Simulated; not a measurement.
CdSn2O (model structure, started from the BC2N type, R3m, No. 160, 4 atoms in the cell) was calculated with r²SCAN (PAW).

Input file:

Input:
```yaml
crystal:
  lattice:
    - [1.9689630296, 1.1367811395, 7.3034367198]
    - [-1.9689630296, 1.1367811395, 7.3034367198]
    - [0.0, -2.273562866, 7.3034366285]
  atoms:
    - { symbol: Cd, position: [-0.029470154, -0.029470154, -0.029470154] }
    - { symbol: O, position: [0.865979367, 0.865979367, 0.865979367] }
    - { symbol: Sn, position: [0.5250040215, 0.5250040215, 0.5250040215] }
    - { symbol: Sn, position: [0.3884537655, 0.3884537655, 0.3884537655] }
basis:
  ecutwfc: 560
  ecutrho_ratio: 4
  xc_grid: 3
kpoints:
  mp_grid: { grid: [18, 18, 18] }
hamiltonian:
  xc: r2scan
  dispersion: none
  pseudopotentials: { kind: paw }
scf:
  occupations: { method: fermi_dirac, width: 0.05 }
output:
  forces: true
  stress: true
  eigenvalues: true
relax:
  f_tol: 0.004
  escape_saddle: false
  max_steps: 80
  cell: { stress_tol: 0.02, fix: [volume] }
```

The run printed, among other lines:

```
Relaxation: its limit of steps is 80 (relax.max_steps)
Crystal: 4 atoms, lattice volume = 98.083 Å³
Basis set: ecut = 560 eV, 2969 PW (Γ), FFT grids on a1−a3, a2−a3, a3, exchange–correlation on 96×96×180 points (27 copies of the dense FFT grid, shifted against one another)
Bands: 33, of which v1, the nominal top of the filled ones, is band 27 counted from 1 (26 counted from 0)
Symmetry: 6 space group operations
Space group: R3m (ITA 160), of the structure as read, at distance tolerance 4.6e-5 Å
k-points: 580 of 5832 (time reversal used)
Functional: x = r2scan, c = r2scan; τ floored in thin density (d = 2e-4 eV/Å³)
SCF iter   1: F=—  HF=-20912.530399 eV  |F-HF|=—  |Δ(HF+E_count)|=         —  Δρ=7.20e-3  dr2=3.61e-2  dr2_τ=4.16e-2
SCF iter   2: F=—  HF=-20912.570549 eV  |F-HF|=—  |Δ(HF+E_count)|=   4.02e-2  Δρ=3.16e-3  dr2=1.11e-2  dr2_τ=3.00e-4
  ...
SCF 1 converged in 8 iterations: F = -20912.567947 eV  dr2 = 1.64e-8
Crystal: 4 atoms, lattice volume = 98.083 Å³
Initial density: handed on by an earlier stage of this run
SCF 2 converged in 5 iterations: F = -20912.568706 eV  dr2 = 3.53e-7
Crystal: 4 atoms, lattice volume = 98.083 Å³
SCF 3 converged in 6 iterations: F = -20912.568932 eV  dr2 = 8.06e-8
Crystal: 4 atoms, lattice volume = 98.083 Å³
SCF 4 converged in 6 iterations: F = -20912.568994 eV  dr2 = 1.10e-8
Crystal: 4 atoms, lattice volume = 98.083 Å³
SCF 5 converged in 6 iterations: F = -20912.569000 eV  dr2 = 5.74e-10
Crystal: 4 atoms, lattice volume = 98.083 Å³
SCF iter   4: F=—  HF=-20912.569000 eV  |F-HF|=—  |Δ(HF+E_count)|=  3.64e-11  Δρ=1.33e-7  dr2=2.66e-11  dr2_τ=2.05e-12
SCF iter   5: F=-20912.569000 eV  HF=-20912.569000 eV  |F-HF|=3.64e-12  |Δ(HF+E_count)|=    0.00e0  Δρ=6.16e-8  dr2=3.87e-12  dr2_τ=2.36e-13
SCF 6 converged in 5 iterations: F = -20912.569000 eV  dr2 = 3.87e-12
SCF converged after 5 iterations
Free energy (F): -20912.569000 eV
Internal energy: -20912.555688 eV  (E = F + TS)
E sigma→0 (E₀):  -20912.562344 eV
Fermi energy:    9.175835 eV
--- Forces (eV/Å), atoms counted from 1 ---
  atom   1  Cd     0.00000000    -0.00000000     0.00013119
  atom   2  O      0.00000000    -0.00000000     0.00045971
  atom   3  Sn     0.00000000     0.00000000    -0.00075453
  atom   4  Sn    -0.00000000    -0.00000000     0.00005194
--- Stress (GPa, compression-positive) ---
       -0.887075      -0.000000       0.000000
       -0.000000      -0.887075       0.000000
        0.000000       0.000000      -0.892286
  P = ⅓ Tr σ = -0.8888 GPa (-8.888 kbar)
```

The cell is one volume of an energy–volume scan, off the minimum.

The PAW data were made under PBE.

Note: the relaxation could raise the start's symmetry but not lower it, so the cell can be a saddle point.

A model structure was made by putting elements into a prototype or built by hand; it is no filed structure, need not be a known phase, and can be a saddle point held by its symmetry.
